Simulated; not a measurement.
**Response to strain in Cu**

The reference is Cu in the fcc (Cu type) structure (space group Fm-3m, No. 225; a = 3.577 Å; relaxed with 0.1 eV smearing). Axes: x, y, z lie along the cube axes.

Strains are applied to the cell and any free atomic positions relax.

Level of theory: plane-wave PAW DFT at the r2SCAN level (unnamed code 500 eV), scalar-relativistic without spin-orbit coupling.

Candidates:
(a) uniaxial strain ε_zz = +1.50 %
(b) uniaxial strain ε_zz = +2.50 %
(c) uniaxial strain ε_zz = +0.50 %

Notes on the quantities. energy relative to the base: free energy F.

Question: Order them by energy relative to the base, highest first.

Answer: (b) uniaxial strain ε_zz = +2.50 % (+4.3 meV/atom), (a) uniaxial strain ε_zz = +1.50 % (+1.6 meV/atom), (c) uniaxial strain ε_zz = +0.50 % (+0.2 meV/atom)

Whether these cells are dynamically stable was not tested. The final runs are not spin-polarised.
